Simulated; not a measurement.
## Effect of uniaxial strain ε_xx = +2.84 % on hypothetical P6_422 SiC

The reference is SiC (space group P6_422, No. 181; a = 3.066 Å, c = 7.031 Å; a hypothetical phase, not in the database extracts checked). Axes: x lies along a and z along c of the hexagonal cell.

One thing is altered: uniaxial strain ε_xx = +2.84 %, all other strain components held at zero, atoms relaxed at fixed cell.

Computed with DFT with PBEsol, PAW potentials and a 420 eV plane-wave cutoff, without spin-orbit coupling. Settings: 12×12×5 k-points, 0.05 eV Fermi–Dirac smearing.

- Volume per atom: 9.81 Å³ (base 9.54 Å³)
- Space group: C222 (No. 21) (base P6_422 (No. 181))
- Shortest interatomic distance: 1.938 Å (base 1.929 Å)
- Energy relative to the base (free energy F): +10 meV/atom
- Band gap: 0.83 eV (base 0.77 eV)
- Gap character: indirect, Γ → Y
- Smallest direct gap: 2.83 eV (base 2.98 eV)
- Electron mass: 0.91 mₑ along x, 0.50 mₑ along y, 0.19 mₑ along z (at Y)
- Valence-band top at Γ (three highest levels, from the VBM): 0.00, -0.04, -0.20 eV (base 0.00, -0.21, -0.36 eV)
- Stress (xx, yy, zz, yz, xz, xy; compression positive): (-11.89, -2.48, -2.73, 0.00, 0.00, 0.00) GPa

Final structure:

```
CELL_PARAMETERS angstrom
      3.15278     0.00000     0.00000
     -1.57639     2.65499     0.00000
      0.00000     0.00000     7.03102
ATOMIC_POSITIONS crystal
  Si 0.00000 0.50000 0.33291
  Si 0.50000 0.50000 0.66709
  Si 0.50000 0.00000 0.00000
  C  0.00000 0.50000 0.83329
  C  0.50000 0.50000 0.16671
  C  0.50000 0.00000 0.50000
```

Cost of the whole job for the changed cell (relaxation, final SCF and bands): about 100 core-seconds (a rough figure).

Masses are band curvatures over ±0.01 Å⁻¹ around the edge. Stability against distortions was not tested. The base started in P3_121 and relaxed to P6_422 at this level. k-point labels follow each cell's own Brillouin zone.
